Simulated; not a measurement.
Consider the following.

End structure of O on the 1x1 (111) surface of fcc Al, one in a 2x2 cell, started at the site 'bridge Al-Al (span 2.9 Å)':

```
CELL_PARAMETERS angstrom
      5.71619     0.00000     0.00000
     -2.85810     4.95037     0.00000
      0.00000     0.00000    26.50000
ATOMIC_POSITIONS crystal
  Al 0.16667 0.33333 0.36842
  Al 0.16667 0.83333 0.36842
  Al 0.66667 0.33333 0.36842
  Al 0.66667 0.83333 0.36842
  Al 0.33333 0.16667 0.45674
  Al 0.33333 0.66667 0.45674
  Al 0.83333 0.16667 0.45674
  Al 0.83333 0.66667 0.45674
  Al 0.00360 0.00180 0.54280
  Al 0.99976 0.49988 0.54254
  Al 0.49786 0.00178 0.54281
  Al 0.49786 0.49608 0.54281
  Al 0.16144 0.33826 0.63322
  Al 0.16144 0.82317 0.63322
  Al 0.67666 0.33833 0.63322
  Al 0.66646 0.83323 0.62544
  O  0.33323 0.16661 0.66206
```

Model: 17-atom slab, 7.0 Å thick at the start under the adsorbate (thin: gaps and levels are the slab's own), 6x6x1 mesh, Fermi-Dirac 0.1 eV, dipole correction, 8 atoms held, the rest relaxed; held to the start's symmetry, so lower structures may exist; spin-polarised, no spin-orbit, no U, no dispersion correction. The starting moment vanished. At the end it is bonded to 3 Al. In PBE it is, or lies within 0.03 eV of, the lowest of the starts that converged.

A negative adsorption energy means that the adsorbate is more stable on the surface than in its reference.

**Question.** Give the change of the work function at the level PBE.

**Answer.** -0.073 eV. Most of this is a shift of the thin slab's own Fermi level, which also lowers the work function of the bare bottom face, and not an effect of the adsorbate's dipole; a thicker slab would be needed for the surface's own change.

**Question.** Estimate the change of the step from the bottom to the top vacuum level, against the clean slab that PBE returns for this input.

**Answer.** -0.012 eV

**Question.** Give the work function of the top face at the level PBE.

**Answer.** 3.96 eV

**Question.** Estimate the adsorption energy against ½ O2(g) that PBE returns for this input.

**Answer.** -4.27 eV
